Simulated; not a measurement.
Start from InSb in the zinc blende structure (space group F-43m, No. 216; a = 6.520 Å). Axes: x, y, z lie along the cube axes.

All numbers come from PBEsol, no spin-orbit coupling, earlier PAW set.

Base values:

```
Quantity    Value
--------  -------
Pressure  0.0 GPa
```

Now apply this change: biaxial strain −1.32 %, plane normal [110], relaxed out of plane (Cartesian); in-plane vectors clamped, the third vector and the atoms free.

**Question.** What happens to the energy relative to the base, valley order and pressure?

**Answer.** The energy grows by 3.1 meV/atom; the valley order (the lowest conduction-band minima on the path, energy above the VBM, named in the base's zone) is Γ 0.01 eV; L along [1-11] 0.32 eV; L along [111] 0.52 eV; a point along [001], about 0.8 Å⁻¹ from Γ 1.00 eV; the pressure (mean of the normal stresses, compression positive) goes from zero to 0.7 GPa.

With Sb present, leaving out spin-orbit coupling can change the band edges. Stability against distortions was not tested. The final runs are not spin-polarised. At this level the bands are inverted at Γ, in the base too: the s-like level lies below the p-like ones. The Γ level at 0.01 eV is thus a p-like level split off by the strain, not the s-like conduction valley of real InSb, which has a small gap.
